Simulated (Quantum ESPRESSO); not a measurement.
## Worked example: self-consistent single point of LiAl₂FeO₆ (C2/m, 10 atoms in the cell) in Quantum ESPRESSO

Level of theory: LDA (PZ)+U, GBRV 1.5 ultrasoft (LDA) pseudopotentials (plane waves; Quantum ESPRESSO).

Input as run:

```fortran
&CONTROL
    calculation = 'scf'
    prefix = 'scf'
    outdir = './work'
    pseudo_dir = './'
    tprnfor = .true.
    tstress = .true.
/
&SYSTEM
    ibrav = 0
    nat = 10
    ntyp = 4
    ecutwfc = 50
    ecutrho = 400
    occupations = 'smearing'
    smearing = 'fermi-dirac'
    degauss = 0.00147
    nspin = 2
    starting_magnetization(3) = 0.250
/
&ELECTRONS
    conv_thr = 1.0d-10
    mixing_beta = 0.3
/
ATOMIC_SPECIES
Li     6.9400  li_lda_v1.4.uspp.F.UPF
Al    26.9815  al_lda_v1.uspp.F.UPF
Fe    55.8450  fe_lda_v1.5.uspp.F.UPF
O     15.9990  o_lda_v1.2.uspp.F.UPF
ATOMIC_POSITIONS {angstrom}
Li    1.572972500    0.000000000    2.511475000
Al    2.452715000    1.432508288    0.000000000
Al    2.452715000   -1.432508288    0.000000000
Fe    0.000000000    0.000000000    0.000000000
O     0.825271021    1.387881064    0.984950265
O     2.320673979   -1.387881064    4.037999734
O     2.320673979    1.387881064    4.037999734
O     0.825271021   -1.387881064    0.984950265
O    -0.115819464    0.000000000    4.041264652
O     3.261764465    0.000000000    0.981685348
K_POINTS {automatic}
4 4 4  0 0 0
CELL_PARAMETERS {angstrom}
   2.452715000    -4.266465000     0.000000000
   2.452715000     4.266465000     0.000000000
  -1.759485000     0.000000000     5.022950000
HUBBARD {atomic}
U Fe-3d 5.3
```

Output, abridged:

```
     Message from routine setup:
     using ibrav=0 with symmetry is DISCOURAGED, use correct ibrav instead
     G-vector sticks info
     --------------------
     sticks:   dense  smooth     PW     G-vecs:    dense   smooth      PW
     Sum        2387    1185    379                95837    33865    6025

     bravais-lattice index     =            0
     lattice parameter (alat)  =       9.2998  a.u.
     unit-cell volume          =     709.4156 (a.u.)^3
     number of atoms/cell      =           10
     number of atomic types    =            4
     number of electrons       =        61.00
     number of Kohn-Sham states=           37
     kinetic-energy cutoff     =      50.0000  Ry
     charge density cutoff     =     400.0000  Ry
     scf convergence threshold =      1.0E-10
     mixing beta               =       0.3000
     number of iterations used =            8  plain     mixing
     Exchange-correlation= SLA  PZ   NOGX NOGC
                           (   1   1   0   0   0   0   0)
     Hubbard projectors: atomic
     Hubbard parameters of DFT+U (Dudarev formulation) in eV:
     U(Fe-3d) =  5.3000

     crystal axes: (cart. coord. in units of alat)
               a(1) = (   0.498394  -0.866950   0.000000 )
               a(2) = (   0.498394   0.866950   0.000000 )
               a(3) = (  -0.357529   0.000000   1.020669 )

     reciprocal axes: (cart. coord. in units 2 pi/alat)
               b(1) = (  1.003222 -0.576734  0.351418 )
               b(2) = (  1.003222  0.576734  0.351418 )
               b(3) = ( -0.000000  0.000000  0.979750 )

     ./li_lda_v1.4.uspp.F.UPF
     Pseudo is Ultrasoft, Zval =  3.0
     Using radial grid of  751 points,  5 beta functions with:
     Q(r) pseudized with 10 coefficients,  rinner =    1.150   1.150   1.150

     ./al_lda_v1.uspp.F.UPF
     Pseudo is Ultrasoft + core correction, Zval =  3.0
     Using radial grid of  893 points,  3 beta functions with:
   [... lines left out ...]
        10        O      tau(  10) = (   0.6627942   0.0000000   0.1994795  )

     number of k points=    24  Fermi-Dirac smearing, width (Ry)=  0.0015
                       cart. coord. in units 2pi/alat
        k(    1) = (   0.0000000   0.0000000   0.0000000), wk =   0.0156250
        k(    2) = (   0.0000000   0.0000000   0.2449374), wk =   0.0312500
        k(    3) = (   0.0000000   0.0000000  -0.4898748), wk =   0.0156250
   [... 21 lines left out ...]

     Dense  grid:    95837 G-vectors     FFT dimensions: (  60,  60,  72)

     Smooth grid:    33865 G-vectors     FFT dimensions: (  45,  45,  45)

     Initial potential from superposition of free atoms

     starting charge      59.5448, renormalised to      61.0000

     STARTING HUBBARD OCCUPATIONS:

     =================== HUBBARD OCCUPATIONS ===================
     ------------------------ ATOM    4 ------------------------
     Tr[ns(  4)] (up, down, total) =   5.00000  0.00000  5.00000
     Atomic magnetic moment for atom   4 =   5.00000
     SPIN  1
     eigenvalues:
       1.000  1.000  1.000  1.000  1.000
     SPIN  2
     eigenvalues:
       0.000  0.000  0.000  0.000  0.000

     Number of occupied Hubbard levels =    5.0000

     Atomic wfc used for Hubbard projectors are NOT orthogonalized
     Self-consistent Calculation

     iteration #  1     ecut=    50.00 Ry     beta= 0.30
     Davidson diagonalization with overlap
     ethr =  1.00E-02,  avg # of iterations =  2.0

     =================== HUBBARD OCCUPATIONS ===================
     ------------------------ ATOM    4 ------------------------
     Tr[ns(  4)] (up, down, total) =   4.35161  0.66549  5.01710
     Atomic magnetic moment for atom   4 =   3.68612
     SPIN  1
     eigenvalues:
       0.681  0.687  0.994  0.994  0.995
     SPIN  2
     eigenvalues:
       0.069  0.070  0.075  0.219  0.232

     Number of occupied Hubbard levels =    5.0171

     total energy              =    -471.46847655 Ry
     estimated scf accuracy    <       2.08439173 Ry

     total magnetization       =     3.00 Bohr mag/cell
     absolute magnetization    =     4.48 Bohr mag/cell

     iteration #  2     ecut=    50.00 Ry     beta= 0.30
     Davidson diagonalization with overlap
     ethr =  3.42E-03,  avg # of iterations =  2.0

     total energy              =    -471.17479101 Ry
   [... lines left out ...]
     ethr =  2.57E-12,  avg # of iterations =  1.8

     total energy              =    -472.06245153 Ry
     estimated scf accuracy    <          2.8E-10 Ry

     total magnetization       =     3.00 Bohr mag/cell
     absolute magnetization    =     3.89 Bohr mag/cell

     iteration # 18     ecut=    50.00 Ry     beta= 0.30
     Davidson diagonalization with overlap
     ethr =  4.53E-13,  avg # of iterations =  1.9

     Magnetic moment per site  (integrated on atomic sphere of radius R)
     atom   1 (R=0.184)  charge=  2.1526  magn=  0.0010
     atom   2 (R=0.159)  charge=  0.4600  magn=  0.0082
     atom   3 (R=0.159)  charge=  0.4600  magn=  0.0082
     atom   4 (R=0.159)  charge= 12.7361  magn=  2.9442
     atom   5 (R=0.159)  charge=  5.2285  magn= -0.0431
     atom   6 (R=0.159)  charge=  5.2285  magn= -0.0431
     atom   7 (R=0.159)  charge=  5.2285  magn= -0.0431
     atom   8 (R=0.159)  charge=  5.2285  magn= -0.0431
     atom   9 (R=0.159)  charge=  5.2222  magn= -0.0375
     atom  10 (R=0.159)  charge=  5.2222  magn= -0.0375
     End of self-consistent calculation

     =================== HUBBARD OCCUPATIONS ===================
     ------------------------ ATOM    4 ------------------------
     Tr[ns(  4)] (up, down, total) =   4.64625  1.56896  6.21521
     Atomic magnetic moment for atom   4 =   3.07729
     SPIN  1
     eigenvalues:
       0.823  0.830  0.997  0.998  0.999
     SPIN  2
     eigenvalues:
       0.163  0.167  0.189  0.519  0.530

     Number of occupied Hubbard levels =    6.2152

 ------ SPIN UP ------------

          k = 0.0000 0.0000 0.0000 (  4265 PWs)   bands (ev):

   -85.4153 -51.7880 -51.7583 -51.7309 -37.4302 -14.0279 -12.1801 -12.0009
   -11.7957 -11.7065 -11.4696  -3.0999  -2.9258  -2.6911  -1.7147  -1.7069
    -0.4877  -0.0113   0.3997   0.6526   1.2392   1.7607   1.8214   1.8666
     1.8828   3.4806   3.5764   3.5805   3.6386   4.1044   4.1369   4.2893
     5.8011   5.9903  10.8403  13.6161  15.5974

          k = 0.0000 0.0000 0.2449 (  4253 PWs)   bands (ev):

   -85.4154 -51.7880 -51.7583 -51.7309 -37.4301 -14.0057 -12.1874 -12.0021
   -11.8284 -11.6982 -11.4812  -3.1063  -2.9343  -2.6268  -1.7174  -1.7145
    -0.4698  -0.0260   0.4258   0.6936   1.4161   1.6882   1.7545   1.9369
     1.9763   3.4321   3.5474   3.5724   3.6416   3.9032   4.1362   4.1387
     5.7940   5.9360  11.3999  13.4863  15.8436

   [... 22 blocks of this kind left out ...]

 ------ SPIN DOWN ----------

          k = 0.0000 0.0000 0.0000 (  4265 PWs)   bands (ev):

   -81.5184 -48.0601 -48.0394 -47.9201 -37.4277 -14.0208 -12.0397 -11.8593
   -11.8430 -11.7496 -11.5094  -0.5194  -0.4859  -0.1689  -0.1086   0.2215
     0.3785   0.6335   1.1580   1.1765   1.8120   1.8610   3.4442   3.5011
     3.5454   3.5787   4.0342   4.0536   4.2944   6.3221   6.5712   6.6870
     7.6322   7.7653  10.8916  13.6821  15.6154

          k = 0.0000 0.0000 0.2449 (  4253 PWs)   bands (ev):

   -81.5184 -48.0601 -48.0394 -47.9201 -37.4277 -13.9975 -12.0475 -11.8760
   -11.8604 -11.7412 -11.5204  -0.5321  -0.4729  -0.1971  -0.0716   0.3798
     0.4781   0.6746   1.1390   1.1427   1.7985   1.9160   3.3807   3.4044
   [... lines left out ...]
     the Fermi energy is     5.1266 ev
!    total energy              =    -472.06245153 Ry
   [... lines left out ...]

     total magnetization       =     3.00 Bohr mag/cell
     absolute magnetization    =     3.89 Bohr mag/cell

     convergence has been achieved in  18 iterations

     Forces acting on atoms (cartesian axes, Ry/au):

     atom    1 type  1   force =     0.00000000    0.00000000    0.00000000
     atom    2 type  2   force =     0.00000000   -0.00030614    0.00000000
     atom    3 type  2   force =     0.00000000    0.00030614    0.00000000
     atom    4 type  3   force =     0.00000000    0.00000000    0.00000000
     atom    5 type  4   force =    -0.00213315   -0.00867730   -0.01969293
     atom    6 type  4   force =     0.00213315    0.00867730    0.01969293
     atom    7 type  4   force =     0.00213315   -0.00867730    0.01969293
     atom    8 type  4   force =    -0.00213315    0.00867730   -0.01969293
     atom    9 type  4   force =    -0.00651646    0.00000000    0.02036925
     atom   10 type  4   force =     0.00651646    0.00000000   -0.02036925

     Total force =     0.052778     Total SCF correction =     0.000013

          total   stress  (Ry/bohr**3)                   (kbar)     P=      -89.18
  -0.00065185   0.00000000  -0.00001925          -95.89        0.00       -2.83
   0.00000000  -0.00066089   0.00000000            0.00      -97.22        0.00
  -0.00001925   0.00000000  -0.00050600           -2.83        0.00      -74.43

   JOB DONE.
```

The run converged in 18 iterations.

The starting cell comes from a database of computed structures (which also holds hypothetical and non-ambient phases and stackings), without a prior relaxation at this level. With one magnetic atom in the cell only a parallel order is possible. With U or open f shells several self-consistent states can exist. With a pressure of about -9 GPa the cell is away from its equilibrium volume at this level.

Cost on one core of a shared machine: roughly 6 min.
